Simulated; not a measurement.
## LaN (model structure, from the zincblende type, F-43m, No. 216)

Computed with HSE06 form with 50 % exact exchange (PAW).

Run with plane-wave cutoff 460 eV, 8×8×8 k mesh, Fermi–Dirac smearing 0.01 eV, scalar-relativistic PAW data made under PBE.

Cell (relaxed with PBEsol):

```cif
data_LaN
_chemical_formula_sum 'N1 La1'
_space_group_name_H-M_alt 'P 1'
_space_group_IT_number 1
_cell_length_a 3.92193
_cell_length_b 3.92193
_cell_length_c 3.92193
_cell_angle_alpha 60.000
_cell_angle_beta 60.000
_cell_angle_gamma 60.000
loop_
_space_group_symop_operation_xyz
  'x, y, z'
loop_
_atom_site_label
_atom_site_type_symbol
_atom_site_fract_x
_atom_site_fract_y
_atom_site_fract_z
_atom_site_occupancy
N1 N 0.75000 0.75000 0.75000 1
La1 La 0.00000 0.00000 0.00000 1
```

```json
{
 "band_gap": "3.25 eV (on the SCF k mesh)",
 "smallest_direct_gap_on_the_k_points_sampled": "4.29 eV",
 "Γ–Γ gap": "5.77 eV"
}
```

Note: the cell keeps the symmetry of its start, so it can be a saddle point; cell and atoms aren't relaxed at this level (pressure 1.4 GPa).

Spin–orbit coupling is not included.

Static lattice: no zero-point or thermal effects.

Cost on a shared machine: roughly 3.0 core-minutes.

A model structure was made by putting elements into a prototype or built by hand; it is no filed structure, need not be a known phase, and can be a saddle point held by its symmetry.
